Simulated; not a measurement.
Seebeck coefficient (μV/K, mean over directions) of n-type monolayer As against carrier density, HSE06, rigid bands run with an electronic-structure code. Computed gap 2.24 eV; densities at which minority carriers matter at this gap, or further valleys turn the trend, are left out. Conductivity mass 0.22 mₑ (harmonic mean over directions), N_c = 1.7e13 cm⁻² at 300 K.

```csv
electron density,300 K,500 K,800 K
1.7e9 cm⁻²,-964,(withheld),-1051
1.7e10 cm⁻²,-766,-811,-853
1.7e11 cm⁻²,(withheld),-612,-655
5.2e11 cm⁻²,-473,-517,-560
1.7e12 cm⁻²,-369,-414,-456
5.2e12 cm⁻²,-275,-319,-362
1.7e13 cm⁻²,-172,-216,-258
5.2e13 cm⁻²,-87,-126,-166
1.7e14 cm⁻²,-30,-50,-79
```

### Question
Some entries are withheld; supply them.

### Answer

- 1.7e9 cm⁻², 500 K: -1009
- 1.7e11 cm⁻², 300 K: -567

Rigid bands with a gap fixed in temperature, one relaxation time for all states, no polarons or phonon drag, and whether or not such doping can be reached. Spin-orbit coupling is left out. Geometry: cell and atoms relaxed with PBE.
